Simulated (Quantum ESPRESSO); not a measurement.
**Quantum ESPRESSO run on IrO2 (P4_2/mnm, 6 atoms in the cell): self-consistent single point**

Level of theory: PBE, GBRV 1.5 ultrasoft (PBE) pseudopotentials (plane waves; Quantum ESPRESSO).

Input:

```fortran
&CONTROL
 calculation = 'scf'
 prefix = 'run'
 outdir = './tmp'
 pseudo_dir = './'
 tprnfor = .true.
 tstress = .true.
/
&SYSTEM
 ibrav = 6
 A = 4.53324300
 C = 3.19640600
 nat = 6
 ntyp = 2
 ecutwfc = 40
 ecutrho = 320
 occupations = 'smearing'
 smearing = 'gaussian'
 degauss = 0.0036749
/
&ELECTRONS
 conv_thr = 1.0d-9
/
ATOMIC_SPECIES
Ir   192.2170  ir_pbe_v1.2.uspp.F.UPF
O     15.9990  o_pbe_v1.2.uspp.F.UPF
ATOMIC_POSITIONS {crystal}
Ir    0.50000000    0.50000000    0.50000000
Ir    0.00000000    0.00000000    0.00000000
O     0.69134000    0.69134000    0.00000000
O     0.30866000    0.30866000    0.00000000
O     0.80866000    0.19134000    0.50000000
O     0.19134000    0.80866000    0.50000000
K_POINTS {automatic}
6 6 8  0 0 0
```

Output (repeated stretches shortened):

```
     G-vector sticks info
     --------------------
     sticks:   dense  smooth     PW     G-vecs:    dense   smooth      PW
     Sum        1877     941    293                42839    15125    2665

     bravais-lattice index     =            6
     lattice parameter (alat)  =       8.5666  a.u.
     unit-cell volume          =     443.2784 (a.u.)^3
     number of atoms/cell      =            6
     number of atomic types    =            2
     number of electrons       =        54.00
     number of Kohn-Sham states=           32
     kinetic-energy cutoff     =      40.0000  Ry
     charge density cutoff     =     320.0000  Ry
     scf convergence threshold =      1.0E-09
     mixing beta               =       0.7000
     number of iterations used =            8  plain     mixing
     Exchange-correlation= SLA  PW   PBE  PBE
                           (   1   4   3   4   0   0   0)

     crystal axes: (cart. coord. in units of alat)
               a(1) = (   1.000000   0.000000   0.000000 )
               a(2) = (   0.000000   1.000000   0.000000 )
               a(3) = (   0.000000   0.000000   0.705104 )

     reciprocal axes: (cart. coord. in units 2 pi/alat)
               b(1) = (  1.000000  0.000000  0.000000 )
               b(2) = (  0.000000  1.000000  0.000000 )
               b(3) = (  0.000000  0.000000  1.418231 )

     ./ir_pbe_v1.2.uspp.F.UPF
     Pseudo is Ultrasoft + core correction, Zval = 15.0
     Using radial grid of  983 points,  7 beta functions with:
     Q(r) pseudized with  8 coefficients,  rinner =    1.400   1.400   1.400
                                                       1.400   1.400

     ./o_pbe_v1.2.uspp.F.UPF
     Pseudo is Ultrasoft + core correction, Zval =  6.0
     Using radial grid of  737 points,  5 beta functions with:
     Q(r) pseudized with  8 coefficients,  rinner =    0.900   0.900   0.900
                                                       0.900   0.900

     atomic species   valence    mass     pseudopotential
     Ir               15.00   192.21700     Ir( 1.00)
     O                 6.00    15.99900     O ( 1.00)

     16 Sym. Ops., with inversion, found ( 8 have fractional translation)

   Cartesian axes

     site n.     atom                  positions (alat units)
         1        Ir     tau(   1) = (   0.5000000   0.5000000   0.3525518  )
         2        Ir     tau(   2) = (   0.0000000   0.0000000   0.0000000  )
         3        O      tau(   3) = (   0.6913400   0.6913400   0.0000000  )
         4        O      tau(   4) = (   0.3086600   0.3086600   0.0000000  )
         5        O      tau(   5) = (   0.8086600   0.1913400   0.3525518  )
         6        O      tau(   6) = (   0.1913400   0.8086600   0.3525518  )

     number of k points=    50  Gaussian smearing, width (Ry)=  0.0037
                       cart. coord. in units 2pi/alat
        k(    1) = (   0.0000000   0.0000000   0.0000000), wk =   0.0069444
        k(    2) = (   0.0000000   0.0000000   0.1772789), wk =   0.0138889
        k(    3) = (   0.0000000   0.0000000   0.3545578), wk =   0.0138889
   [... 47 lines left out ...]

     Dense  grid:    42839 G-vectors     FFT dimensions: (  50,  50,  36)

     Smooth grid:    15125 G-vectors     FFT dimensions: (  36,  36,  30)

     Initial potential from superposition of free atoms

     starting charge      52.9999, renormalised to      54.0000

     negative rho (up, down):  7.473E-01 0.000E+00

     Self-consistent Calculation

     iteration #  1     ecut=    40.00 Ry     beta= 0.70
     Davidson diagonalization with overlap
     ethr =  1.00E-02,  avg # of iterations =  2.0

     negative rho (up, down):  6.099E-01 0.000E+00

     total energy              =    -490.25950741 Ry
     estimated scf accuracy    <       4.20926990 Ry

     iteration #  2     ecut=    40.00 Ry     beta= 0.70
     Davidson diagonalization with overlap
     ethr =  7.79E-03,  avg # of iterations =  2.9

     negative rho (up, down):  6.672E-01 0.000E+00

     total energy              =    -490.01154814 Ry
     estimated scf accuracy    <      13.65538574 Ry

     iteration #  3     ecut=    40.00 Ry     beta= 0.70
     Davidson diagonalization with overlap
     ethr =  7.79E-03,  avg # of iterations =  2.1

     negative rho (up, down):  6.464E-01 0.000E+00

     total energy              =    -492.50312203 Ry
     estimated scf accuracy    <       0.09749309 Ry

   [... 6 blocks of this kind left out ...]

     iteration # 10     ecut=    40.00 Ry     beta= 0.70
     Davidson diagonalization with overlap
     ethr =  9.28E-11,  avg # of iterations =  2.1

     negative rho (up, down):  6.489E-01 0.000E+00

     total energy              =    -492.51949212 Ry
     estimated scf accuracy    <          5.9E-09 Ry

     iteration # 11     ecut=    40.00 Ry     beta= 0.70
     Davidson diagonalization with overlap
     ethr =  1.10E-11,  avg # of iterations =  2.2

     negative rho (up, down):  6.489E-01 0.000E+00

     End of self-consistent calculation

          k = 0.0000 0.0000 0.0000 (  1893 PWs)   bands (ev):

   -36.7949 -36.7949 -36.6876 -36.6728 -36.5415 -36.5415  -7.4266  -6.2663
    -5.2347  -5.2347   3.9528   4.1900   5.7501   5.7501   5.8994   8.4708
     8.7687   8.7687   9.9944  10.6717  10.6717  10.9959  11.1475  11.1475
    11.2185  11.2883  11.3998  14.1871  14.6740  17.5262  17.5262  17.6464

          k = 0.0000 0.0000 0.1773 (  1904 PWs)   bands (ev):

   -36.7938 -36.7938 -36.7011 -36.6877 -36.5397 -36.5397  -7.2858  -6.1914
    -5.3133  -5.3133   4.1592   4.3381   5.8594   5.8594   6.0551   7.9162
     8.8998   8.8998   9.1753   9.8849   9.8849  10.9791  11.3603  11.4957
    11.5277  11.9420  11.9420  14.5219  14.5431  17.1303  17.1303  18.0453

   [... 48 blocks of this kind left out ...]

     the Fermi energy is    13.4565 ev

!    total energy              =    -492.51949212 Ry
     estimated scf accuracy    <          1.1E-10 Ry
     smearing contrib. (-TS)   =      -0.00030545 Ry
     internal energy E=F+TS    =    -492.51918667 Ry

     The total energy is F=E-TS. E is the sum of the following terms:
     one-electron contribution =    -102.67201968 Ry
     hartree contribution      =      88.21749821 Ry
     xc contribution           =    -129.64822843 Ry
     ewald contribution        =    -348.41643677 Ry

     convergence has been achieved in  11 iterations

     negative rho (up, down):  6.489E-01 0.000E+00

     Forces acting on atoms (cartesian axes, Ry/au):

     atom    1 type  1   force =     0.00000000    0.00000000   -0.00000000
     atom    2 type  1   force =     0.00000000    0.00000000   -0.00000000
     atom    3 type  2   force =    -0.00042984   -0.00042984   -0.00000000
     atom    4 type  2   force =     0.00042984    0.00042984   -0.00000000
     atom    5 type  2   force =     0.00042984   -0.00042984   -0.00000000
     atom    6 type  2   force =    -0.00042984    0.00042984   -0.00000000

     Total force =     0.001216     Total SCF correction =     0.000002

     negative rho (up, down):  6.489E-01 0.000E+00
          total   stress  (Ry/bohr**3)                   (kbar)     P=      -14.07
  -0.00005097   0.00000000   0.00000000           -7.50        0.00        0.00
   0.00000000  -0.00005097   0.00000000            0.00       -7.50        0.00
   0.00000000   0.00000000  -0.00018495            0.00        0.00      -27.21

   JOB DONE.
```

The run converged in 11 iterations.

The starting cell comes from a database of computed structures (which also holds hypothetical and non-ambient phases and stackings), without a prior relaxation at this level. Its lattice was rescaled by a random factor within 2.5 % of one. Spin polarisation is off.

Cost on one core of a shared machine: roughly 30 s.
